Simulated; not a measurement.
```
CELL_PARAMETERS angstrom
      0.00000     5.73876     5.73876
      5.73907    -0.00031     5.73907
      5.73876     5.73876     0.00000
ATOMIC_POSITIONS crystal
  Ga 0.99999 0.99954 0.99999
  Ga 0.99999 0.99954 0.50047
  Al 0.99972 0.50085 0.99972
  Al 0.99981 0.50043 0.49988
  Ga 0.50047 0.99954 0.99999
  Al 0.50017 0.99948 0.50017
  Al 0.49988 0.50043 0.99981
  Al 0.49988 0.50043 0.49988
  As 0.12442 0.12675 0.12442
  As 0.12580 0.12601 0.62409
  As 0.12559 0.62336 0.12559
  As 0.12559 0.62336 0.62546
  As 0.62409 0.12601 0.12580
  As 0.62409 0.12601 0.62409
  As 0.62546 0.62336 0.12559
  As 0.62504 0.62488 0.62504
```

The mixing enthalpy is taken against the end members in the zinc blende type, relaxed in the same cell and mesh.

Methods: PBE (plane waves to 420 eV, PAW); HSE06 (plane waves to 420 eV, PAW). Geometries and values that name no level are of the first. Scalar-relativistic, without spin–orbit coupling; PBE gaps are too small against experiment. Its k-point mesh 4×4×4, Fermi–Dirac width 0.01 eV. HSE06 ran on meshes of its own (3×3×3); its edges and gaps are taken over the mesh and over extra points off it, mostly where PBE has its edges.

Question: Give the composition and order of this alloy cell, and its volume, bond lengths, mixing enthalpy and gap.

Answer: A 16-atom cell of (Al,Ga)As started in the zinc blende structure, site fractions Al 0.625, Ga 0.375, short-range order -0.07 in the first shell of the mixed sites (0 is random, a negative value favours unlike neighbours), space group R3m at the end, an ordered arrangement that its symmetry holds.
volume per atom: 23.63 Å³
Al–As bonds: 2.481 Å on average, from 2.479 to 2.483 (20)
As–Ga bonds: 2.492 Å on average, from 2.491 to 2.493 (12)
mixing enthalpy per site of the mixed sublattice: 5 meV
departure of the mean lattice parameter from Vegard's line: under 0.15 %, inside the noise of the relaxations
PBE gap over the mesh and listed points off it: 0.83 eV
HSE06 gap (3×3×3 mesh): 1.64 eV
